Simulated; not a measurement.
Problem. Name crystals whose logarithmic mean phonon energy lies between 11.6 and 18.2 meV and whose mean free path at 300 K lies between 7.2 and 11.3 nm, by PBEsol, DFPT electron-phonon coupling, linearised Boltzmann equation.

Solution. Many crystals can fit; among those computed here:
- ZrAg (P4/nmm): 14.3 meV, 9.2 nm
- LaS (Fm-3m): 15.5 meV, 8.4 nm
- PtGe₂ (Pnnm): 13.1 meV, 7.8 nm
- YRh$_{3}$B (Pm-3m): 17.2 meV, 7.2 nm
- Lu₃InN (Pm-3m): 17.3 meV, 10.8 nm

Metals; harmonic phonons alone scatter; means over directions. The mean free path is weighted by the current that each state carries. Halving the electron mesh moves these values by up to 7 %; q meshes are mostly untested. Some of the runs warned that the eigensolver left states short of its tolerance. Spin-orbit coupling is left out.

Formula and space group known from diffraction (Crystallography Open Database), not checked to be the room-temperature form: LaS (Fm-3m), Lu3InN (Pm-3m), PtGe2 (Pnnm), YRh3B (Pm-3m), ZrAg (P4/nmm). The missing spin-orbit coupling matters most for Lu3InN (Pm-3m), PtGe2 (Pnnm).
